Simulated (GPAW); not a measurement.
# σxx against uniaxial strain in antifluorite Be2C (space group 225): C11 (GPAW, PBEsol)

```
CELL_PARAMETERS angstrom
      0.00000     2.15564     2.15564
      2.12331     0.00000     2.15564
      2.12331     2.15564     0.00000
ATOMIC_POSITIONS crystal
  Be 0.25000 0.25000 0.25000
  Be 0.75000 0.75000 0.75000
  C  0.00000 0.00000 0.00000
```

Method: PBEsol, GPAW PAW datasets PBEsol (made by gpaw-setup) (plane waves; GPAW). Settings: mode = pw; ecut = 1040 eV; xc = PBEsol; kpts = 16 16 16; mesh shift (steps) = 0 0 0; occupations.name = fermi-dirac; occupations.width = 0.01 eV; nbands = -8; convergence.density = 1e-06 e/electron; convergence.energy = 1e-06 eV/electron; convergence.bands = -6; symmetry.symmorphic = false; symmetry.tolerance = 0.0005; maxiter = 120. The cell above is the first row's. The rows stretch one cube axis (x) by the strain ε and hold the other two. Stress is positive in tension. In all rows fractional positions and the k mesh are held.

```
ε (%)  σxx (GPa)
-----  ---------
-1.5       -8.85
-1.0       -5.80
-0.5       -2.81
0.0         0.12
0.5         3.00
1.0         5.82
1.5         8.59
2.0            ?
```

Taking a parabola for σxx over the 7 complete rows: Least squares gives σxx = 0.122 + 5.8121·ε - 0.1119·ε². Residuals (row less fit): -0.002, 0.002, 0.002, -0.002, 0.000, -0.002, 0.002; standard error 0.002 (degrees of freedom: 4). The slope at ε = 0, 5.8121 GPa per cent, gives C11 ≈ 100 × 5.8121 = 581 GPa, for the static lattice.

**Question.** Predict the withheld σxx at ε = 2.0 from the fit, and compare with the calculation.

**Answer.** σxx = 0.122 + 5.8121 × 2.0 - 0.1119 × 2.0² = 11.299 GPa. The calculation gives 11.30 GPa, which the fit meets to the printed digits. The row lies outside the fitted rows, so this is an extrapolation.

Carrying the step between the two nearest rows on in a straight line would have given 11.36, off by 0.06; series whose last step already gives the withheld value aren't shown. The reference cell has the volume at which an earlier scan in this program and functional put its minimum by a fit. The runs keep the symmetry of the cell, so they don't test it for distortions. The unstrained cell stands at a pressure of -0.12 GPa, and the constants belong to that pressure. By symmetry this strain leaves no force on the atoms; the largest in the rows is 0.000 eV/Å. Cutoffs and mesh are single choices, not tested for convergence of this quantity. Series with a scatter that would blur these digits, or in which a gap closes, are not shown. Strain series were run only where this level's volume lies within 10 % of a first guess from the measured size.
